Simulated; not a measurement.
```xyz
10
Lattice="4.0208 0.0000 0.0000 -2.0104 3.4821 0.0000 0.0000 0.0000 34.8000" Properties=species:S:1:pos:R:3 pbc="T T T"
Ge     0.0000     2.3214    10.8421
Ge     2.0104     1.1607    12.0376
Ge     0.0000     2.3214    13.6882
Ge     0.0000     0.0000    15.2649
Ge     0.0000     2.3214    16.6317
Ge     2.0104     1.1607    18.2918
Ge     0.0000     2.3214    19.6299
Ge     0.0000     0.0000    21.0750
Ge     0.0000     2.3214    22.7525
Ge     2.0104     1.1607    23.7863
```

Calculation: PBE+D3(BJ) (plane waves to 420 eV, PAW). No spin–orbit coupling. Its k-point mesh 12×12×1, Fermi–Dirac width 0.05 eV. A dipole correction is on. The atoms were relaxed with the cell held fixed.

Task: Name the layers and their stacking, and give its main results.

Result: 5 layers of germanene, started at antiparallel, shifted by (2/3,1/3) (facing atoms not atop each other: the upper sheet's lower atom stands over the lower sheet's lower atom, and the lower sheet's upper atom under a hollow; germanene a predicted or substrate-bound sheet, here free).
The step of the vacuum level across the stack (top less bottom) is +0.01 eV and the bonding between the layers comes out as chemical, by the spacing and the binding; the sheets are no longer the free ones. The work functions of the lower and upper faces is 4.32 and 4.33 eV.
